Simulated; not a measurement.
Carrier properties of GaN under load (space group F-43m)

Here is the system:

```yaml
crystal:
  lattice:
    - [0.00000, 2.23386, 2.23386]
    - [2.23386, 0.00000, 2.23386]
    - [2.23386, 2.23386, 0.00000]
  atoms:
    - { symbol: Ga, position: [0.00000, 0.00000, 0.00000] }
    - { symbol: N, position: [0.25000, 0.25000, 0.25000] }
```

Computed with PBE with spin-orbit coupling, rigid bands (plane waves, PAW). Condition of this run: hydrostatic pressure of 4 GPa (compression positive) (the target of the relaxation). Geometry: cell and atoms relaxed with PBEsol, then loaded as said.

| Quantity | Value |
|---|---|
| band gap | 1.88 eV |
| electron conductivity mass (300 K, dilute) | 0.180 mₑ |
| hole conductivity mass (300 K, dilute) | 0.97 mₑ |
| effective density of states N_c (300 K) | 1.9e18 cm⁻³ |
| effective density of states N_v (300 K) | 1.2e20 cm⁻³ |
| density-of-states mass, electrons | 0.180 mₑ |
| density-of-states mass, holes | 2.8 mₑ |
| Seebeck coefficient, n-type 1e19 cm⁻³, 300 K | -105 μV/K |
| best n-type power factor at 300 K for τ = 10 fs (best axis; densities from 1e16 to 1e21 cm⁻³ tried, whether or not they can be reached) | 1.62 μW/(cm·K²) at 1e19 cm⁻³ |
| Seebeck coefficient, p-type 1e19 cm⁻³, 300 K | 435 μV/K |
| best p-type power factor at 300 K for τ = 10 fs (best axis; densities from 1e16 to 1e21 cm⁻³ tried, whether or not they can be reached) | 22 μW/(cm·K²) at 3e20 cm⁻³ |

Rigid bands; masses and Seebeck coefficients take one relaxation time τ for all states and one kind of carrier; polarons and phonon drag are left out. Geometry: cell and atoms relaxed with PBEsol.

GaN under load (space group F-43m) is not the form stable at room temperature and pressure; it is a metastable, high-pressure, high- or low-temperature or hypothetical form.
